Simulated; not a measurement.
Effect of O interstitial (started 1.73 Å from the nearest host atom), symmetric start on KNbO3

The parent structure is a 20-atom supercell of KNbO3 in the cubic perovskite structure (space group Pm-3m, No. 221; a = 3.986 Å) at its relaxed geometry.

Modification: one O atom is added in an open site, starting 1.73 Å from the nearest host atom, atoms relaxed at fixed cell.

Calculations: PBEsol (PAW; 420 eV plane waves; no spin-orbit coupling). Γ-centred 4×4×4 mesh, Fermi–Dirac width 0.01 eV.

```csv
quantity,base,changed,shift
pressure,0.0 GPa,9.1 GPa,+9.1 GPa
gap of the supercell,1.53 eV,0.78 eV,-0.75 eV
total moment of the cell,–,2.0 μB,–
largest displacement of a host atom from its site in the perfect cell,–,0.47 Å,–
final site of the added atom,–,1 Nb at 1.88 Å and 4 K at 2.18–3.24 Å (trigonal bipyramidal),–
```

Other magnetic orders, which the real material may have, were not ruled out. The cell is small, so the values are those of an ordered compound at a high defect concentration; dilute-limit values will differ. The defect started on the symmetric site and kept its symmetry, so it may sit on a saddle. A gap here joins edges of opposite spin (a spin-flip gap). Many cubic perovskites are stable only at high temperature; tilts and polar distortions were not tested. The defect cell is spin-polarised and ends with 2.0 μB. This is not the structure that KNbO3 has at room temperature and ambient pressure.
